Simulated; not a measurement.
## SiO2: element substitutions

The parent structure is SiO₂ in the CdI2 type structure (space group P-3m1, No. 164; a = 2.670 Å, c = 4.509 Å), a hypothetical form and not quartz.

Each row replaces one element on all its sites; cell and atoms are relaxed.

Levels (PAW): PBEsol-D3(BJ) (420 eV, no SOC); r2SCAN (500 eV, spin-orbit coupling left out); PBEsol+SOC (420 eV, spin-orbit coupling included).

Band gaps by level, all at the geometries relaxed with PBEsol-D3(BJ):

```tsv
case	PBEsol-D3(BJ)	r2SCAN	PBEsol+SOC
base	6.28 eV	7.21 eV	6.28 eV
Si → Pb	0.22 eV	0.52 eV	0.24 eV
O → Te	zero	zero	zero
Si → Mn	0.63 eV	1.81 eV	–
```

The other levels were not relaxed again; they use the same geometry. Differences between runs with and without spin-orbit coupling are approximate. Spin-orbit coupling hardly changes the gap of the Pb compound here (0.22 eV without it, 0.24 eV with it), and the Te compound has no gap either way. Swap products start from the parent's structure and symmetry; they can be hypothetical, and stability was not tested. No Hubbard U is applied, and the spin state is the run's own (MnO2 ferromagnetic); correlation may make the real material an antiferromagnetic insulator. The gap of ferromagnetic MnO2 joins edges of opposite spin (a spin-flip gap); the other compounds were run without spin polarisation. A zero or small gap at this level can be the functional's error rather than a property of the material.
